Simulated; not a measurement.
Cell and atoms of amorphous carbon (C192): The frame is taken from the quench, at a set temperature of 300 K (mean kinetic temperature of the stretch 496 K), run with the CHGNet potential and a short-range wall. The volume is set by the preparation, not predicted. It is a model cell: composition and starting density were chosen by hand, and all elements were melted together. Levels lie close to the Fermi energy in this frame, and no moments were tried. The stretch lasted under a few ps.

```yaml
crystal:
  lattice:
    - [11.59165, 0.00000, 0.00000]
    - [0.00000, 11.59165, 0.00000]
    - [0.00000, 0.00000, 11.59165]
  atoms:
    - { symbol: C, position: [0.53738, 0.44213, 0.73157] }
    - { symbol: C, position: [0.35860, 0.03875, 0.79674] }
    - { symbol: C, position: [0.98574, 0.77215, 0.33239] }
    - { symbol: C, position: [0.84608, 0.49430, 0.67329] }
    - { symbol: C, position: [0.95014, 0.35765, 0.56324] }
    - { symbol: C, position: [0.07401, 0.84983, 0.36489] }
    - { symbol: C, position: [0.43672, 0.34960, 0.71372] }
    - { symbol: C, position: [0.60320, 0.69003, 0.00096] }
    - { symbol: C, position: [0.40608, 0.07029, 0.90400] }
    - { symbol: C, position: [0.18124, 0.06136, 0.33424] }
    - { symbol: C, position: [0.60157, 0.82974, 0.14716] }
    - { symbol: C, position: [0.25522, 0.85305, 0.22457] }
    - { symbol: C, position: [0.57612, 0.95296, 0.89027] }
    - { symbol: C, position: [0.77648, 0.84000, 0.55147] }
    - { symbol: C, position: [0.41884, 0.56798, 0.23483] }
    - { symbol: C, position: [0.20814, 0.27396, 0.28913] }
    - { symbol: C, position: [0.50616, 0.63812, 0.05267] }
    - { symbol: C, position: [0.18827, 0.62402, 0.18674] }
    - { symbol: C, position: [0.43205, 0.16405, 0.99745] }
    - { symbol: C, position: [0.45325, 0.09970, 0.49438] }
    - { symbol: C, position: [0.14997, 0.01931, 0.45923] }
    - { symbol: C, position: [0.68702, 0.90295, 0.61643] }
    - { symbol: C, position: [0.34555, 0.32311, 0.52240] }
    - { symbol: C, position: [0.85086, 0.53923, 0.28003] }
    - { symbol: C, position: [0.26248, 0.36691, 0.33030] }
    - { symbol: C, position: [0.93193, 0.94318, 0.15277] }
    - { symbol: C, position: [0.62279, 0.93658, 0.19807] }
    - { symbol: C, position: [0.54165, 0.33618, 0.55134] }
    - { symbol: C, position: [0.38303, 0.47254, 0.14155] }
    - { symbol: C, position: [0.34644, 0.06748, 0.45059] }
    - { symbol: C, position: [0.88082, 0.78793, 0.26504] }
    - { symbol: C, position: [0.53837, 0.13941, 0.41170] }
    - { symbol: C, position: [0.16370, 0.10049, 0.84244] }
    - { symbol: C, position: [0.47238, 0.74610, 0.50324] }
    - { symbol: C, position: [0.93336, 0.79589, 0.96698] }
    - { symbol: C, position: [0.76863, 0.59181, 0.34312] }
    - { symbol: C, position: [0.21561, 0.47697, 0.99751] }
    - { symbol: C, position: [0.95424, 0.90951, 0.94683] }
    - { symbol: C, position: [0.89887, 0.60714, 0.96857] }
    - { symbol: C, position: [0.58577, 0.30998, 0.06170] }
    - { symbol: C, position: [0.99795, 0.97614, 0.84594] }
    - { symbol: C, position: [0.55029, 0.22138, 0.97863] }
    - { symbol: C, position: [0.59960, 0.21716, 0.86958] }
    - { symbol: C, position: [0.78981, 0.32071, 0.90321] }
    - { symbol: C, position: [0.66681, 0.51675, 0.34767] }
    - { symbol: C, position: [0.86958, 0.81407, 0.62716] }
    - { symbol: C, position: [0.46830, 0.97224, 0.93578] }
    - { symbol: C, position: [0.02683, 0.65704, 0.64485] }
    - { symbol: C, position: [0.62485, 0.81313, 0.03508] }
    - { symbol: C, position: [0.33017, 0.95805, 0.23993] }
    - { symbol: C, position: [0.43849, 0.71274, 0.61004] }
    - { symbol: C, position: [0.45724, 0.61523, 0.67043] }
    - { symbol: C, position: [0.94964, 0.46464, 0.62389] }
    - { symbol: C, position: [0.83961, 0.88324, 0.45322] }
    - { symbol: C, position: [0.14116, 0.08427, 0.11697] }
    - { symbol: C, position: [0.71093, 0.97293, 0.71287] }
    - { symbol: C, position: [0.80110, 0.42966, 0.95027] }
    - { symbol: C, position: [0.74889, 0.41634, 0.67609] }
    - { symbol: C, position: [0.13571, 0.27255, 0.18614] }
    - { symbol: C, position: [0.52492, 0.09802, 0.30206] }
    - { symbol: C, position: [0.35229, 0.27676, 0.01875] }
    - { symbol: C, position: [0.64415, 0.42284, 0.26516] }
    - { symbol: C, position: [0.85816, 0.18865, 0.48281] }
    - { symbol: C, position: [0.53997, 0.53327, 0.64811] }
    - { symbol: C, position: [0.17843, 0.50598, 0.20569] }
    - { symbol: C, position: [0.95317, 0.15327, 0.42993] }
    - { symbol: C, position: [0.37973, 0.36712, 0.91316] }
    - { symbol: C, position: [0.38445, 0.60326, 0.34878] }
    - { symbol: C, position: [0.58525, 0.15853, 0.66078] }
    - { symbol: C, position: [0.99390, 0.68914, 0.96157] }
    - { symbol: C, position: [0.91685, 0.05060, 0.35864] }
    - { symbol: C, position: [0.21372, 0.19821, 0.87511] }
    - { symbol: C, position: [0.24816, 0.27123, 0.77864] }
    - { symbol: C, position: [0.23177, 0.58497, 0.51580] }
    - { symbol: C, position: [0.32406, 0.76221, 0.62599] }
    - { symbol: C, position: [0.97653, 0.56572, 0.27878] }
    - { symbol: C, position: [0.12018, 0.72995, 0.64111] }
    - { symbol: C, position: [0.21258, 0.91731, 0.71696] }
    - { symbol: C, position: [0.50528, 0.08600, 0.60440] }
    - { symbol: C, position: [0.90811, 0.90244, 0.69363] }
    - { symbol: C, position: [0.90844, 0.69576, 0.64832] }
    - { symbol: C, position: [0.74399, 0.32331, 0.59993] }
    - { symbol: C, position: [0.45161, 0.52639, 0.04016] }
    - { symbol: C, position: [0.61692, 0.50717, 0.45491] }
    - { symbol: C, position: [0.04476, 0.54375, 0.61143] }
    - { symbol: C, position: [0.56728, 0.90546, 0.59474] }
    - { symbol: C, position: [0.89220, 0.04268, 0.82633] }
    - { symbol: C, position: [0.50371, 0.78015, 0.31903] }
    - { symbol: C, position: [0.40189, 0.94971, 0.72730] }
    - { symbol: C, position: [0.83536, 0.16301, 0.17284] }
    - { symbol: C, position: [0.09538, 0.64751, 0.00534] }
    - { symbol: C, position: [0.53493, 0.74738, 0.21400] }
    - { symbol: C, position: [0.22603, 0.04423, 0.74905] }
    - { symbol: C, position: [0.85060, 0.13303, 0.89267] }
    - { symbol: C, position: [0.48765, 0.51397, 0.83097] }
    - { symbol: C, position: [0.31551, 0.86758, 0.67953] }
    - { symbol: C, position: [0.23547, 0.80930, 0.10803] }
    - { symbol: C, position: [0.82770, 0.98808, 0.74058] }
    - { symbol: C, position: [0.32318, 0.75955, 0.91976] }
    - { symbol: C, position: [0.58601, 0.42944, 0.99706] }
    - { symbol: C, position: [0.22535, 0.69839, 0.58994] }
    - { symbol: C, position: [0.87033, 0.83609, 0.15372] }
    - { symbol: C, position: [0.28292, 0.56369, 0.40534] }
    - { symbol: C, position: [0.15071, 0.38193, 0.53157] }
    - { symbol: C, position: [0.47269, 0.45763, 0.94448] }
    - { symbol: C, position: [0.93703, 0.95729, 0.44519] }
    - { symbol: C, position: [0.43338, 0.10383, 0.11406] }
    - { symbol: C, position: [0.37401, 0.31514, 0.79956] }
    - { symbol: C, position: [0.05631, 0.21622, 0.43318] }
    - { symbol: C, position: [0.85283, 0.29153, 0.55181] }
    - { symbol: C, position: [0.73400, 0.38054, 0.19268] }
    - { symbol: C, position: [0.69500, 0.01695, 0.14519] }
    - { symbol: C, position: [0.80712, 0.66395, 0.01783] }
    - { symbol: C, position: [0.02473, 0.46408, 0.92206] }
    - { symbol: C, position: [0.84918, 0.42171, 0.22725] }
    - { symbol: C, position: [0.65694, 0.38849, 0.75367] }
    - { symbol: C, position: [0.15499, 0.68580, 0.28777] }
    - { symbol: C, position: [0.54341, 0.41195, 0.45990] }
    - { symbol: C, position: [0.09021, 0.04405, 0.90918] }
    - { symbol: C, position: [0.71606, 0.63914, 0.59138] }
    - { symbol: C, position: [0.04993, 0.93638, 0.44449] }
    - { symbol: C, position: [0.06904, 0.36225, 0.85934] }
    - { symbol: C, position: [0.81780, 0.61471, 0.65402] }
    - { symbol: C, position: [0.25454, 0.46966, 0.10803] }
    - { symbol: C, position: [0.48658, 0.64611, 0.17435] }
    - { symbol: C, position: [0.70086, 0.29446, 0.11313] }
    - { symbol: C, position: [0.50853, 0.29474, 0.17075] }
    - { symbol: C, position: [0.36025, 0.34787, 0.40118] }
    - { symbol: C, position: [0.53190, 0.88704, 0.37701] }
    - { symbol: C, position: [0.90631, 0.49312, 0.94996] }
    - { symbol: C, position: [0.59775, 0.00522, 0.78058] }
    - { symbol: C, position: [0.43584, 0.31833, 0.59714] }
    - { symbol: C, position: [0.15773, 0.18638, 0.35613] }
    - { symbol: C, position: [0.75205, 0.70368, 0.39514] }
    - { symbol: C, position: [0.78502, 0.06897, 0.33871] }
    - { symbol: C, position: [0.18898, 0.37607, 0.82594] }
    - { symbol: C, position: [0.01252, 0.26374, 0.18732] }
    - { symbol: C, position: [0.53749, 0.36750, 0.27311] }
    - { symbol: C, position: [0.23519, 0.30462, 0.56406] }
    - { symbol: C, position: [0.45044, 0.70092, 0.39633] }
    - { symbol: C, position: [0.62328, 0.55944, 0.56733] }
    - { symbol: C, position: [0.11416, 0.85787, 0.70154] }
    - { symbol: C, position: [0.11041, 0.53323, 0.97802] }
    - { symbol: C, position: [0.64794, 0.17577, 0.46998] }
    - { symbol: C, position: [0.47233, 0.37713, 0.37077] }
    - { symbol: C, position: [0.42228, 0.60185, 0.78835] }
    - { symbol: C, position: [0.11017, 0.04458, 0.23004] }
    - { symbol: C, position: [0.01842, 0.90924, 0.74081] }
    - { symbol: C, position: [0.04864, 0.31943, 0.50011] }
    - { symbol: C, position: [0.23208, 0.48368, 0.32520] }
    - { symbol: C, position: [0.17409, 0.81397, 0.30683] }
    - { symbol: C, position: [0.71854, 0.01080, 0.02669] }
    - { symbol: C, position: [0.38184, 0.99275, 0.12907] }
    - { symbol: C, position: [0.14422, 0.50561, 0.55678] }
    - { symbol: C, position: [0.23481, 0.11164, 0.64456] }
    - { symbol: C, position: [0.96660, 0.38745, 0.20265] }
    - { symbol: C, position: [0.17977, 0.69173, 0.08893] }
    - { symbol: C, position: [0.98768, 0.27544, 0.83313] }
    - { symbol: C, position: [0.76453, 0.07742, 0.22145] }
    - { symbol: C, position: [0.78100, 0.21084, 0.07618] }
    - { symbol: C, position: [0.32327, 0.83230, 0.01756] }
    - { symbol: C, position: [0.51339, 0.97711, 0.67921] }
    - { symbol: C, position: [0.23346, 0.22860, 0.99372] }
    - { symbol: C, position: [0.49499, 0.15980, 0.20308] }
    - { symbol: C, position: [0.51732, 0.85965, 0.49397] }
    - { symbol: C, position: [0.03627, 0.66654, 0.30856] }
    - { symbol: C, position: [0.22833, 0.22125, 0.65863] }
    - { symbol: C, position: [0.56231, 0.97247, 0.29751] }
    - { symbol: C, position: [0.77156, 0.11832, 0.98459] }
    - { symbol: C, position: [0.80824, 0.80827, 0.35903] }
    - { symbol: C, position: [0.88477, 0.24707, 0.87564] }
    - { symbol: C, position: [0.84615, 0.77492, 0.05134] }
    - { symbol: C, position: [0.23921, 0.05898, 0.52351] }
    - { symbol: C, position: [0.17812, 0.19393, 0.09994] }
    - { symbol: C, position: [0.30356, 0.03593, 0.33116] }
    - { symbol: C, position: [0.04241, 0.47456, 0.22357] }
    - { symbol: C, position: [0.69810, 0.61695, 0.00365] }
    - { symbol: C, position: [0.98310, 0.96328, 0.05057] }
    - { symbol: C, position: [0.68175, 0.30775, 0.84162] }
    - { symbol: C, position: [0.69463, 0.49478, 0.98432] }
    - { symbol: C, position: [0.39150, 0.33567, 0.12902] }
    - { symbol: C, position: [0.64973, 0.91552, 0.96899] }
    - { symbol: C, position: [0.07322, 0.03863, 0.02599] }
    - { symbol: C, position: [0.40087, 0.92342, 0.03283] }
    - { symbol: C, position: [0.95079, 0.16213, 0.19094] }
    - { symbol: C, position: [0.26473, 0.42356, 0.90456] }
    - { symbol: C, position: [0.60275, 0.13389, 0.77975] }
    - { symbol: C, position: [0.63516, 0.25248, 0.57621] }
    - { symbol: C, position: [0.35494, 0.67880, 0.85784] }
    - { symbol: C, position: [0.75227, 0.14346, 0.42870] }
    - { symbol: C, position: [0.98389, 0.03675, 0.24013] }
    - { symbol: C, position: [0.72240, 0.72524, 0.51091] }
```

Method: PBE-D3(BJ), scalar-relativistic without spin-orbit coupling (plane waves to 420 eV, PAW). Sampling: one k-point at (1/4, 1/4, 1/4); Fermi-Dirac width 0.05 eV; no spin polarisation. One k-point is coarse where levels lie close to the Fermi energy, as here: forces can move by some tenths of an eV/Å on a denser mesh.

What static pressure (without the ions' kinetic part) does the frame have on this sampling and cutoff?

15.14 GPa

Which atoms bear the largest forces, and how large is the r.m.s. force component?

C182 (6.56 eV/Å along [0.79, -0.18, 0.59]), C121 (5.75 eV/Å along [0.98, -0.01, 0.19]), C17 (5.47 eV/Å along [-0.45, -0.82, 0.36]), C106 (5.36 eV/Å along [-0.96, 0.27, 0.01]), C32 (5.33 eV/Å along [0.29, 0.20, 0.94]), C156 (5.07 eV/Å along [-0.18, -0.97, -0.15]), C24 (5.02 eV/Å along [0.95, -0.27, -0.18]), C142 (4.72 eV/Å along [0.30, -0.90, -0.33]). The r.m.s. component is 1.53 eV/Å.
